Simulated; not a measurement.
**Migration barriers: interstitial H in cubic BaSnO3, charge state +1**

Consider interstitial H in cubic BaSnO3, charge state +1. Method: PBE, PAW (plane waves to 420 eV).

Settings: 60 host sites (2×2×3 cubic cells), the relaxed PBE lattice, one k-point at (0.250, 0.250, 0.250), smearing 0.05 eV, spin-restricted, no image-charge correction. Static, classical nuclei. Spin-orbit coupling is left out. PBE gaps are too small, and in this host the defect's levels may merge with the bands. In a perovskite the defect can set off tilts of the octahedra across the whole cell. The charge state is imposed; whether it is stable for some Fermi level was not computed. Sites that were not tried may lie lower. The start sites below are all O–H groups that symmetry makes equivalent in an infinite cubic crystal. Their differences of 0.02 to 0.03 eV, and those between the forward and backward barriers of the first hop, come from the small, elongated cell and the distortions it allows. The first two rows are the same turn of O–H about its oxygen, in different orientations to the long axis.

Barriers: single points on a 2×2×2 k-point mesh shifted by half a step at the bands' geometries.

```json
[
 {"Route": "H moves alone to another site", "Start site over the lowest site run (eV)": "0.00", "Hop (Å)": "1.38", "Forward barrier (eV)": "0.22", "Backward barrier (eV)": "0.19", "Neighbours at the start": "O at 0.99, O at 2.07, O at 2.11 Å", "Neighbours at the saddle": "O at 0.97 Å", "Saddle order": "not checked, on a symmetry element", "Forward, on the band's own sampling (eV)": "0.22"},
 {"Route": "H moves alone to another site", "Start site over the lowest site run (eV)": "0.03", "Hop (Å)": "1.38", "Forward barrier (eV)": "0.20", "Backward barrier (eV)": "0.20", "Neighbours at the start": "O at 0.98, O at 2.14 Å", "Neighbours at the saddle": "O at 0.97 Å", "Saddle order": "not checked, on a symmetry element", "Forward, on the band's own sampling (eV)": "0.19"},
 {"Route": "several atoms move together, H the farthest", "Start site over the lowest site run (eV)": "0.02", "Hop (Å)": "1.55", "Forward barrier (eV)": "0.28", "Backward barrier (eV)": "0.28", "Neighbours at the start": "O at 0.98, 2 O at 2.11 Å", "Neighbours at the saddle": "2 O at 1.24; Sn at 2.11 Å", "Saddle order": "not checked", "Forward, on the band's own sampling (eV)": "0.28"}
]
```

Paths come from CI-NEB runs.  A band can be held on a symmetry element, so unchecked saddle points there may be too high. A further band (H moves alone to another site, 2.15 Å) gave 0.28 eV forward on its own sampling, 0.31 eV above the lowest site run, but a shoulder points to a second hump between its images, so it is not taken as a result.
